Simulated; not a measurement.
Antifluorite Li₂S was calculated with RPBE (PAW).

Run with plane-wave cutoff 520 eV, 10×10×10 k mesh, Fermi–Dirac smearing 0.01 eV, scalar-relativistic PAW data made under PBE.

Cell (relaxed at this level):

Space group Fm-3m (No. 225); a = 5.7831 Å, b = 5.7831 Å, c = 5.7831 Å, α = 90.00°, β = 90.00°, γ = 90.00°

```tsv
atom	site	symmetry	x	y	z
Li	8c	-43m	0.2500	0.2500	0.2500
S	4a	m-3m	0.0000	0.0000	0.0000
```
(The calculation used a cell of 3 atoms; values per cell refer to that cell.)

Task: Estimate the bulk modulus B0, band gap, smallest direct gap on the k points sampled and pressure derivative B′ of the bulk modulus that the calculation returns.

Result: 
- bulk modulus B0: 37.9 GPa
- band gap: 3.58 eV (indirect)
- smallest direct gap on the k points sampled: 4.23 eV
- pressure derivative B′ of the bulk modulus: 3.8

Computed values are for the static lattice.

The result took about 12 core-seconds (a rough figure).
